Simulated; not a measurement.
A periodic model of amorphous silicon oxide (Si24O47):

```
CELL_PARAMETERS angstrom
     10.76601    -0.17314    -0.19634
     -0.17314    10.14156    -0.48496
     -0.19634    -0.48496    10.15480
ATOMIC_POSITIONS crystal
  Si 0.22941 0.06685 0.35093
  Si 0.42246 0.49248 0.19280
  Si 0.76317 0.15091 0.33077
  Si 0.71329 0.30266 0.61322
  Si 0.25363 0.63127 0.01198
  Si 0.06466 0.38836 0.99526
  Si 0.97625 0.97360 0.38144
  Si 0.26402 0.75232 0.83210
  Si 0.65524 0.63175 0.28085
  Si 0.52248 0.90032 0.92059
  Si 0.79456 0.42108 0.90716
  Si 0.90040 0.99741 0.65755
  Si 0.17512 0.34974 0.27154
  Si 0.77030 0.58325 0.55300
  Si 0.11196 0.85398 0.16026
  Si 0.73732 0.70117 0.83755
  Si 0.60922 0.04782 0.69180
  Si 0.99050 0.28705 0.72413
  Si 0.26012 0.72108 0.59783
  Si 0.42604 0.90972 0.45929
  Si 0.66151 0.36253 0.13890
  Si 0.05345 0.49370 0.52168
  Si 0.59270 0.90399 0.22392
  Si 0.99616 0.83229 0.88844
  O  0.66182 0.02961 0.31253
  O  0.85952 0.76646 0.91869
  O  0.04826 0.91082 0.02925
  O  0.34761 0.04335 0.44815
  O  0.17571 0.48878 0.97109
  O  0.22153 0.96141 0.21942
  O  0.75518 0.01195 0.69090
  O  0.92725 0.45603 0.98314
  O  0.09678 0.72503 0.84402
  O  0.90813 0.92096 0.50899
  O  0.97088 0.93602 0.77763
  O  0.51160 0.58392 0.30121
  O  0.60764 0.21035 0.67201
  O  0.53411 0.95449 0.57422
  O  0.96464 0.14522 0.64530
  O  0.61209 0.77851 0.86977
  O  0.71874 0.65335 0.42808
  O  0.76768 0.22589 0.48272
  O  0.10667 0.04729 0.43612
  O  0.32366 0.63964 0.71468
  O  0.55901 0.94560 0.07715
  O  0.17150 0.70937 0.13212
  O  0.55691 0.02656 0.83577
  O  0.05954 0.39650 0.64522
  O  0.23798 0.21455 0.30582
  O  0.71885 0.51161 0.18939
  O  0.90875 0.53524 0.52079
  O  0.34590 0.77575 0.48397
  O  0.47658 0.86960 0.31246
  O  0.38795 0.58238 0.07420
  O  0.50943 0.36485 0.14359
  O  0.08309 0.40275 0.38697
  O  0.68243 0.45168 0.58308
  O  0.05154 0.27289 0.86900
  O  0.22629 0.84743 0.69962
  O  0.67366 0.76910 0.21120
  O  0.71832 0.54710 0.87346
  O  0.00476 0.85037 0.27281
  O  0.89774 0.08649 0.31056
  O  0.83064 0.33576 0.74979
  O  0.08740 0.32579 0.13488
  O  0.37713 0.86226 0.90228
  O  0.72654 0.25764 0.22848
  O  0.14470 0.62366 0.52910
  O  0.29426 0.44969 0.25919
  O  0.70689 0.32545 0.98613
  O  0.76556 0.69188 0.67990
```

Methods: PBE, scalar-relativistic without spin-orbit coupling; r2SCAN, scalar-relativistic without spin-orbit coupling; HSE06, scalar-relativistic without spin-orbit coupling. Neutral PBE cell, which sets geometry, pressure and energy: sampling: a 2×2×2 Γ-centred mesh; Fermi-Dirac width 0.02 eV; no spin polarisation. The usual formal charges leave 2 electrons over, so the level spacing at the Fermi energy parts defect or band states and needn't be the band gap. Exact exchange is cut at the faces of this 10 Å cell, which leaves hybrid gaps a finite-size error.

Preparation: random packing, a CHGNet melt and quench, and a DFT relaxation. O atoms were pushed apart during the dynamics, to hinder bonds among them. The hot cell started wider than the set density and was brought back towards it in steps. It is the lowest in DFT energy of 2 quenches. It is a model cell: composition and starting density were chosen by hand, and all elements were melted together. No dispersion term was used. The quench was far faster than any real one, so the model tends to hold more defects than a real film. Values belong to this one cell and scatter from quench to quench. Volume and shape were free in the relaxation.

**Question.** Give the pressure, the energy against reference phases and the spacing of the highest filled and lowest empty levels.

**Answer.** 
| Quantity | Result |
|---|---|
| Pressure on a 2×2×2 Γ-centred mesh | 0.4 kbar |
| Largest force and stress component on that mesh (the relaxation ran on the zone centre alone) | 0.03 eV/Å and 0.1 GPa |
| Energy relative to alpha cristobalite + silicon (lowest mix at this level among the phases computed, not always the ambient ones) | 0.108 eV/atom |
| Level spacing at the Fermi energy on a 2×2×2 Γ-centred mesh (PBE) | 3.06 eV |
| Level spacing at the Fermi energy at the zone centre (PBE) | 3.08 eV |
| Level spacing at the Fermi energy at the zone centre (r2SCAN) | 3.59 eV |
| Level spacing at the Fermi energy at the zone centre (HSE06) | 4.44 eV |
| Distance between the nearest levels spread over more than a fifth of the atoms or a third of the atoms of their main element (six at least) (PBE, zone centre) | 5.22 eV |

**Question.** At PBE and the zone centre, how localised are the states just below and above the Fermi level (participation number: the atoms over which a state spreads)?

**Answer.** The highest filled state is spread over 6.7 atoms' worth, largest on Si5, with weights by element (charge in smoothed Voronoi cells) O 0.52, Si 0.48. The lowest empty state is spread over 34.1 atoms' worth, largest on O64, with weights by element (charge in smoothed Voronoi cells) O 0.69, Si 0.31.

At PBE the levels at the filled edge of the gap are localised (band-tail or defect states), and the nearest spread-out levels lie 5.2 eV apart at the zone centre.

Bonds are counted up to Si-Si 2.60 Å, Si-O 2.00 Å, O-O 1.58 Å. Two cations that share two anions don't count as bonded, nor two that share one unless they lie closer than Si-Si 2.38 Å.
